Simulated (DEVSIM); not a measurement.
Structure: TiN/SiO2/p-Si capacitor, at 300 K.

Layer 1 from the left is SiO2, thickness (nm) 12.0. Layer 2 from the left is Si, thickness (nm) 570, Na (cm⁻³) 1e18.

Metal gate on the left, work function 4.7 eV. Fixed charge at the semiconductor interface 0 cm⁻² (in units of +e); no interface traps.

Constants are typed, rounded textbook-type inputs, not results; the design itself was drawn at random and stands for no fabricated device. Values at 300 K.

SiO2: gap (eV) 9, affinity (eV) 0.9, permittivity 3.9. Si: gap (eV) 1.124, affinity (eV) 4.05, permittivity 11.7, Nc (cm⁻³) 2.86e19, Nv (cm⁻³) 3.1e19.

Model (solved in DEVSIM): 1D Poisson equation in equilibrium, Boltzmann statistics, complete ionisation; no quantum confinement or tunnelling. Metal contacts follow the ideal Schottky-Mott rule: no Fermi-level pinning, no interface dipoles.

Question: What does the simulation give for the flat-band voltage, the minimum of the low-frequency capacitance?

Answer: flat-band voltage -0.39 V; minimum of the low-frequency capacitance 0.153 μF/cm².
